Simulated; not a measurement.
Step 1 of the relaxation of Zn on the In site in bixbyite In2O3, charge −1: positions (Å) and forces (eV/Å). The numbers are results of PBE, PAW (plane waves to 420 eV), not measurements. 2×2×2 Γ-centred k-points, no spin polarisation. The relaxation began from host sites, with small random moves.

```
80
Lattice="10.2897 0.0000 0.0000 0.0000 10.2897 0.0000 0.0000 0.0000 10.2897" Properties=species:S:1:pos:R:3:forces:R:3 pbc="T T T"
In    -0.0438     2.6018     4.8250    1.2569   -0.5507   -0.9138
In    -0.0091     2.5147     9.9547    0.9155    0.8873    0.3948
In     0.0026     7.7231     0.3420    0.2149    0.0124    0.2555
In    -0.0063     7.7136     5.4985    0.2267   -0.0323   -0.1889
In     0.3398     0.0023     7.7156    0.3966    0.1179    0.1837
In     0.3194     5.1769     2.6141    0.8286   -0.7679   -0.3164
In     2.5845     0.3411     5.2031   -0.2220    0.5057   -1.5584
Zn     2.5772     2.6297     2.5896   -0.0660   -0.3261   -0.1641
In     2.5800     2.5768     7.7193   -0.3496   -0.0017    0.4213
In     2.5254     4.7673     0.0232    0.6191   -0.2065    0.2875
In     2.6029     5.4814     5.1951   -0.7155   -0.3301   -1.2415
In     2.5773     7.7118     2.5672   -0.0264   -0.0007    0.0994
In     2.5794     7.7203     7.7125   -0.0807    0.0091    0.2636
In     2.5803     9.9100     0.0506   -0.1014    0.8245   -0.1949
In     4.8215     0.0159     2.6246   -0.9872    0.6061   -0.7110
In     4.7919     5.1505     7.7226   -0.0275   -0.2354    0.1982
In     5.2000     2.5652     0.3259   -1.6762   -0.0389    0.7144
In     5.1121     2.5375     5.5294    0.2904    0.3717   -1.0727
In     5.1429     7.7250     4.8006   -0.2075   -0.1597   -0.4380
In     5.1383     7.7195     9.9470   -0.2265    0.0083    0.0818
In     5.4991    -0.0067     7.7187   -0.1968    0.0272    0.0721
In     5.5109     5.1389     2.5154   -0.8158   -0.2378    0.6317
In     7.7156     0.3408     0.0045    0.0890   -0.0653    0.2002
In     7.7188     2.5672     2.5652   -0.0673    0.0427    0.2337
In     7.7144     2.5809     7.7162    0.0162   -0.0290    0.0515
In     7.7125     4.8014     5.1390   -0.2167   -0.2042   -0.2094
In     7.7111     5.4875    -0.0032    0.2189    0.0426    0.0295
In     7.7180     7.7087     2.5697    0.1018    0.2068    0.1248
In     7.7162     7.7086     7.7195    0.0517    0.0899    0.0090
In     7.7143     9.9337     5.1486    0.1251    0.1671   -0.2585
In     9.9717     0.0339     2.6115    0.0854   -0.2943   -0.3554
In     9.9383     5.1380     7.7123    0.2360   -0.0735    0.2473
O      1.1395     1.5823     6.3532   -0.0905    0.0225    0.1671
O      1.1662     3.6061     1.2090   -0.6353   -0.3786    0.0340
O      1.1317     6.7428     3.9323    0.0057    0.1435    0.2989
O      1.1375     8.7080     9.0772   -0.0360   -0.0898   -0.0816
O      1.1881     1.1442     3.4998    0.5513    0.3274    0.9068
O      1.2048     4.0118     8.7070   -0.1655   -0.0797   -0.3653
O      1.2126     6.2742     6.7414   -0.0569    0.1014    0.0300
O      1.2089     9.1626     1.5853   -0.2144   -0.3606    0.0664
O      1.5905     1.2127     9.1634   -0.1040   -0.1892   -0.2668
O      1.5337     3.9152     4.0175    0.4118    0.4679    0.3416
O      1.5979     6.3579     1.1373   -0.2066    0.3813    0.0109
O      1.5888     9.0709     6.2793   -0.0570   -0.1262    0.1381
O      3.5012     1.1889     1.1184    0.7752    0.2747    0.2838
O      3.5616     3.9384     6.2846    0.1203   -0.1557    0.1874
O      3.5571     6.3466     9.1581   -0.0419    0.0534   -0.0597
O      3.5547     9.0884     4.0074    0.0204   -0.3258    0.2635
O      3.9286     1.1394     6.7392    0.1476   -0.2038    0.4082
O      3.9727     3.9671     1.5718   -0.0508    0.1716    0.0076
O      3.9319     6.2738     3.5488    0.1583    0.0378    0.1172
O      3.9271     9.1592     8.7003    0.1931   -0.0885   -0.1729
O      4.0547     1.5505     3.9272   -0.2699    0.3073    0.5342
O      4.0071     3.5505     9.0726    0.1579    0.0765   -0.2068
O      4.0121     6.7326     6.3462    0.0940    0.0847    0.2115
O      4.0029     8.7044     1.2128    0.3802   -0.3917    0.0610
O      6.2728     1.5877     9.0743    0.3432   -0.1372   -0.2891
O      6.2883     3.5567     3.9367    0.0075   -0.0372    0.1375
O      6.2838     6.7418     1.2135    0.0561    0.0564   -0.2244
O      6.2736     8.7009     6.3482    0.1017   -0.0274    0.1397
O      6.3528     1.1280     1.5843    0.3856    0.0161   -0.0974
O      6.3619     4.0063     6.7307   -0.1149    0.0499    0.1297
O      6.3541     6.2874     8.6953    0.0402   -0.0281    0.0281
O      6.3583     9.1609     3.5493    0.2746   -0.2211    0.1724
O      6.7285     1.2098     6.2731    0.1259   -0.1117    0.2185
O      6.7266     3.9378     1.1374    0.5789    0.0151   -0.2829
O      6.7271     6.3541     4.0148    0.0521    0.1295   -0.0723
O      6.7305     9.0773     9.1473    0.0775    0.0141    0.0069
O      8.7069     1.2150     4.0121   -0.4371   -0.1011    0.2026
O      8.7052     3.9420     9.1562   -0.1718   -0.1051   -0.0669
O      8.6934     6.3533     6.2859    0.0076    0.0068   -0.0070
O      8.7027     9.0723     1.1388   -0.0547    0.1455   -0.0064
O      9.0851     1.1391     8.7056   -0.3263   -0.1020   -0.1292
O      9.0717     4.0069     3.5524   -0.4247    0.1422    0.0672
O      9.0746     6.2865     1.5925   -0.1392    0.0061   -0.0930
O      9.0828     9.1629     6.7375   -0.1650   -0.1259    0.0304
O      9.1638     1.5905     1.2093   -0.3769   -0.1463    0.0884
O      9.1612     3.5541     6.3611   -0.3049    0.1577    0.2780
O      9.1637     6.7367     9.0796   -0.1505   -0.0135   -0.0699
O      9.1590     8.6947     3.9411   -0.1616   -0.0080    0.0464
```

The cell's energy here lies 0.78 eV above the relaxed end, reached after 4 steps.
